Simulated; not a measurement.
PbZrO₃ (space group R3c, No. 161; a hypothetical phase, not in the database extracts checked)

```
PbZrO3
1.0
    2.92144     1.68669     4.80943
   -2.92144     1.68669     4.80943
    0.00000    -3.37338     4.80943
Pb Zr O
2 2 6
Direct
  0.71491   0.71491   0.71491
  0.21491   0.21491   0.21491
  0.98503   0.98503   0.98503
  0.48503   0.48503   0.48503
  0.79266   0.26501   0.69211
  0.26501   0.69211   0.79266
  0.69211   0.79266   0.26501
  0.29266   0.19211   0.76501
  0.19211   0.76501   0.29266
  0.76501   0.29266   0.19211
```

Computed with plane-wave PAW DFT at the PBEsol level (unnamed code 420 eV), spin-orbit coupling left out. k-mesh 7×7×7 (Γ-centred); smearing 0.05 eV (Fermi–Dirac).

The volume per atom is 14.22 Å³. The density is 8.09 g/cm³. The band gap is 2.95 eV, direct at F. The lowest conduction-band level at each of four symmetry points (not necessarily a band minimum), measured from the VBM, is: F (1/2, 0, 1/2) 2.95 eV; T (1/2, 1/2, 1/2) 3.41 eV; L (0, 0, 1/2) 3.53 eV; Γ 3.53 eV. The total energy is -3514.218 eV/atom (σ→0; compares only within this code and set-up).

Spin-orbit coupling, missing from the scalar runs, can matter with Pb. Whether these cells are dynamically stable was not tested.
